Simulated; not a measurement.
Na: response to strain

Start from Na in the bcc (W type) structure (space group Im-3m, No. 229; a = 4.1735 Å; relaxed with 0.1 eV smearing).

Strains are applied to the cell and any free atomic positions relax.

Method: PBEsol/PAW, no SOC.

Notes on the quantities. energy relative to the base: free energy F.

```csv
case,pressure,energy relative to the base,shortest interatomic distance
base,0.0 GPa,0 meV/atom,3.614 Å
isotropic strain −3.00 %,0.8 GPa,+7.8 meV/atom,3.506 Å
isotropic strain −2.50 %,___,___,3.524 Å
isotropic strain −1.00 %,0.2 GPa,+0.8 meV/atom,3.578 Å
isotropic strain −0.50 %,0.1 GPa,+0.2 meV/atom,3.596 Å
isotropic strain +0.50 %,-0.1 GPa,+0.2 meV/atom,3.632 Å
isotropic strain +1.00 %,-0.2 GPa,+0.8 meV/atom,3.650 Å
isotropic strain +1.50 %,-0.3 GPa,+1.7 meV/atom,3.669 Å
isotropic strain +2.50 %,-0.5 GPa,+4.7 meV/atom,3.705 Å
isotropic strain +3.00 %,-0.6 GPa,+6.7 meV/atom,3.723 Å
```

Q: Complete the table.

A: 
- isotropic strain −2.50 %, pressure: 0.7 GPa
- isotropic strain −2.50 %, energy relative to the base: +5.3 meV/atom

Stability against distortions was not tested.
